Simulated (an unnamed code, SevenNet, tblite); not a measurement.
Lattice constant a of antifluorite Li₂Se: levels of theory against measurement

Reference value: 6.002 Å (measured, temperature not stated, not corrected to a static lattice; as tabulated in Syrotyuk et al. (2015), arXiv:1510.06546).

```
level (code)              value (Å)
------------------------  ---------
GFN2-xTB (tblite)             6.078
SevenNet-l3i5 (SevenNet)          ?
LDA (unnamed code)                  5.849
PBE (unnamed code)                      ?
PBE-D3(BJ) (unnamed code)               ?
PBE-D4 (unnamed code)               5.935
rVV10 (unnamed code)                6.011
r²SCAN (unnamed code)               5.985
PBE0 (unnamed code)                 5.970
```

### Question
Some entries are withheld; supply them.

### Answer

- SevenNet-l3i5 (SevenNet), value (Å): 6.062
- PBE (unnamed code), value (Å): 6.006
- PBE-D3(BJ) (unnamed code), value (Å): 5.857

Differences against the reference: GFN2-xTB +1.27 %, SevenNet-l3i5 +1.00 %, LDA -2.55 %, PBE +0.07 %, PBE-D3(BJ) -2.42 %, PBE-D4 -1.12 %, rVV10 +0.15 %, r²SCAN -0.28 %, PBE0 -0.53 %.

The reference's temperature isn't stated, so close values are not ranked against it. Off by more than 2.50 % (a bound picked here): LDA (-2.55 %).

The measured value isn't corrected to a static lattice, so vibrations enter the comparison. A static lattice is as a rule a little smaller than the measured one.  GFN2-xTB: the method was fitted mainly to molecules. GFN2-xTB: the run uses a supercell at the zone centre in place of a k mesh. Cutoffs and k meshes differ between the levels. The unnamed code's density-functional and Hartree–Fock values are scalar-relativistic unless marked +SOC, with PAW data made under PBE.

Machine-learned potentials (SevenNet-l3i5) are trained on DFT data, which may include these solids.

Differences are worked out from the printed values.
